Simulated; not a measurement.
We consider CaZrS3 (model structure, started from the cubic perovskite type, Pm-3m, No. 221, 5 atoms in the cell), described by dielectric-dependent PBEsol hybrid (plane waves, PAW).

Run with plane-wave cutoff 460 eV, 4×4×4 k mesh, Fermi–Dirac smearing 0.01 eV, exact-exchange fraction 0.086 as found, scalar-relativistic PAW data made under PBE.

Cell (relaxed with PBEsol):

Space group Pm-3m (No. 221); a = 4.9250 Å, b = 4.9250 Å, c = 4.9250 Å, α = 90.00°, β = 90.00°, γ = 90.00°

| atom | site | symmetry | x | y | z |
|---|---|---|---|---|---|
| Ca | 1a | m-3m | 0.0000 | 0.0000 | 0.0000 |
| Zr | 1b | m-3m | 0.5000 | 0.5000 | 0.5000 |
| S | 3c | 4/mm.m | 0.0000 | 0.5000 | 0.5000 |

Problem. Predict the band gap and smallest direct gap on the k points sampled.

Solution. 
* **band gap**: 0.70 eV (on the SCF k mesh)
* **smallest direct gap on the k points sampled**: 1.28 eV

Note: the relaxation could raise the start's symmetry but not lower it, so the cell can be a saddle point.

Spin–orbit coupling is not included.

Cost on a shared machine: about 110 core-seconds (a rough figure).

A model structure was made by putting elements into a prototype or built by hand; it is no filed structure, need not be a known phase, and can be a saddle point held by its symmetry.
